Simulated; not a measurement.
Input and output of a self-consistent single point for CoBiO₃ (P4mm, 5 atoms in the cell) (unnamed code).

Method of the run: PBEsol with spin-orbit coupling, PAW files made with PBE (plane waves; the unnamed code).

```xyz
5
Lattice="3.7159 0.0000 0.0000 0.0000 3.7159 0.0000 0.0000 0.0000 4.0116" Properties=species:S:1:pos:R:3 pbc="T T T"
Co     1.8579     1.8579     2.4985
Bi     0.0000     0.0000     0.2044
O      1.8579     0.0000     2.7924
O      0.0000     1.8579     2.7924
O      1.8579     1.8579     0.6522
```

Reference input (self-consistent single point, DFT, PBEsol, plane waves, PAW files made with PBE): kpoints.mp_grid.grid = 9 9 9; hamiltonian.xc = pbesol; hamiltonian.pseudopotentials = {kind: paw} (the program's default PAW files); scf.occupations.method = fermi_dirac; scf.occupations.width = 0.0073 Ry. This run's input differs from it in these lines:

Unnamed-code input:
```diff
@@ -19,3 +19,6 @@
     paw: { folder: ./paw }
-    kind: paw
+    kind: paw_fr
+magnetization:
+  noncollinear: true
+  spin_orbit: true
 scf:
```

Log, with long lists cut:

```
SCF iter   1: F=—  HF=-19063.309337 eV  |F-HF|=—  |Δ(HF+E_count)|=         —  Δρ=3.24e-1  dr2=5.11e1  dr2_m=0.00e0 (ungated)  ethr=3.10e-3  |M|=0.00e0 ∫|m|=0.00e0 μB  |m|>n=0.0e0 m-floor=0.0e0 τ_xc=0.0e0  β_m=0.30  ⟨swp⟩=7.1  Hψ=20100  notcnv=0  defer=41
all-band conjugate gradients solve this SCF's bands
preconditioner: auto → Kerker (q_TF=auto, 2.682 Å⁻¹)
spin=Noncollinear: Kerker preconditioning applied to the charge; magnetization (m_x, m_y, m_z) channels mix plain (no charge-response kernel on spin).
   [... lines left out ...]
SCF iter  12: F=—  HF=-19058.463393 eV  |F-HF|=—  |Δ(HF+E_count)|=   4.54e-7  Δρ=1.95e-5  dr2=1.98e-7  dr2_m=0.00e0 (ungated)  ethr=5.38e-9  |M|=0.00e0 ∫|m|=0.00e0 μB  |m|>n=0.0e0 m-floor=0.0e0 τ_xc=0.0e0  β_m=0.95  ⟨swp⟩=2.4  Hψ=6419  notcnv=0  defer=66
SCF iter  13: F=-19058.463393 eV  HF=-19058.463393 eV  |F-HF|=2.17e-8  |Δ(HF+E_count)|=   2.23e-8  Δρ=9.21e-6  dr2=3.23e-8  dr2_m=0.00e0 (ungated)  ethr=2.00e-10  |M|=0.00e0 ∫|m|=0.00e0 μB  |m|>n=0.0e0 m-floor=0.0e0 τ_xc=0.0e0  ⟨swp⟩=6.9  Hψ=17460  notcnv=0
SCF 1 converged in 13 iterations: F = -19058.463393 eV  dr2 = 3.23e-8
Magnetization: |M| = 0.0000 μB,  M = (+0.0000, +0.0000, +0.0000) μB
Absolute magnetization: 0.0000 μB (∫|m|)
  site 0: m = (+0.0000, +0.0000, +0.0000) μB, |m| = 0.0000 μB  (R = 0.76 Å)
  site 1: m = (+0.0000, +0.0000, +0.0000) μB, |m| = 0.0000 μB  (R = 0.97 Å)
  site 2: m = (+0.0000, +0.0000, +0.0000) μB, |m| = 0.0000 μB  (R = 0.78 Å)
  site 3: m = (+0.0000, +0.0000, +0.0000) μB, |m| = 0.0000 μB  (R = 0.78 Å)
  site 4: m = (+0.0000, +0.0000, +0.0000) μB, |m| = 0.0000 μB  (R = 0.76 Å)
Free energy (F): -19058.463393 eV
Internal energy: -19058.374019 eV  (E = F + TS)
E sigma→0 (E₀):  -19058.418706 eV
Entropy (-TS):   -0.089374 eV (-17.875 meV/atom)
Fermi energy:    13.336657 eV
--- Forces (eV/Å), atoms counted from 1 ---
   [... lines left out ...]
  atom   5  O     -0.00000000     0.00000000    -0.02358982
--- Stress (GPa, compression-positive) ---
       -0.017707       0.000000       0.000000
        0.000000      -0.017707       0.000000
        0.000000       0.000000       1.563766
  P = ⅓ Tr σ = 0.5095 GPa (5.095 kbar)
  The stress holds the Pulay correction. Without it, at fixed plane waves, as pw.x and ABINIT print it: P = 0.0001 GPa
```

The run converged in 13 iterations. Both runs are non-magnetic: no starting moments were set, and the spin-orbit run holds the exchange–correlation magnetic field at zero, so the zero moments in the log are imposed, not found. Tetragonal BiCoO₃ is in fact an antiferromagnetic insulator with high-spin Co³⁺, so the forces and pressures here are those of a non-magnetic, metallic state and not of its ground state. Against the reference run the pressure goes from 0.13 to 0.51 GPa and the largest force goes from 0.259 to 0.295 eV/Å.

The starting cell comes from a database of computed structures (which also holds hypothetical and non-ambient phases and stackings), without a prior relaxation at this level. Its lattice was rescaled by a random factor within 2.5 % of one. The unnamed code's pressure includes its estimate of the finite-basis (Pulay) stress. Without the estimate this run gives 0.00 GPa.

Cost on one core of a shared machine: roughly 30 s.
